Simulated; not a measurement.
Worked calculations on one periodic cell of amorphous selenium (Se$_{72}$): Se72, 72 atoms, volume 1998.3 Å³, made by a melt-quench on the CHGNet potential and relaxed with DFT. It is a model cell: composition and starting density were chosen by hand, and all elements were melted together. Method: PBE-D3(BJ), scalar-relativistic without spin-orbit coupling, PAW (unnamed code default set, large-core Se) (plane waves to 420 eV). Sampling: a 2×2×2 Γ-centred mesh; Fermi-Dirac width 0.05 eV; no spin polarisation. Its volume was relaxed, its shape was free, and it stands at a mean pressure of 0.1 GPa with stress components up to 0.1 GPa; the relaxation ran on one k-point at (1/4, 1/4, 1/4). Its density went from a set 4.25 to 4.72 g/cm³. The cell is small and was quenched far faster than a real film, so it is one sample of the glass.

Total energies at the same level (extrapolated to zero smearing): the glass cell -185644.109 eV at 0.1 GPa; trigonal Se, relaxed, -7735.6216 eV for 3 atoms.

### Question
How much energy would crystallisation to that phase release at 0 K?

### Answer
Per atom: -185644.109/72 − (-7735.6216/3) = -2578.3904 − (-2578.5405) = +0.1501 eV. A formula unit has 1 atom, so this is 1 × 0.1501 = 0.150 eV, or 14 kJ/mol (1 eV = 96.485 kJ/mol). Read it as an upper bound for a slowly cooled glass; no measured value is set beside it.

Neighbours within Se-Se 2.68 Å count as bonded. Counted neighbours: Se: 1 with 1, 70 with 2, 1 with 3.

### Question
Set the mean coordination against the 8 − N rule, and count mechanical constraints (r/2 for stretching, 2r − 3 for bending at each atom with r ≥ 2) against the 3 degrees of freedom.

### Answer
The rule gives (72 × 2)/72 = 2.00; the cell has 144/72 = 2.00. Summing the constraints over the counted atoms gives 145.0/72 = 2.01 per atom, so by this count the network is floppy. The count takes every angle as intact, which overstates rigidity where angles are soft (at over-coordinated atoms).

The cell was scaled and its atoms relaxed again at each volume (one k-point at (1/4, 1/4, 1/4)): 1938.4 Å³, 0.47 GPa; 1998.3 Å³, 0.03 GPa; 2118.2 Å³, -0.39 GPa.

### Question
Estimate the bulk modulus over this range from B = −dP/d ln V.

### Answer
Between the ends: −(-0.39 − 0.47) / ln(2118.2/1938.4) = 10 GPa, a mean over the range at 0 K with the atoms relaxed.
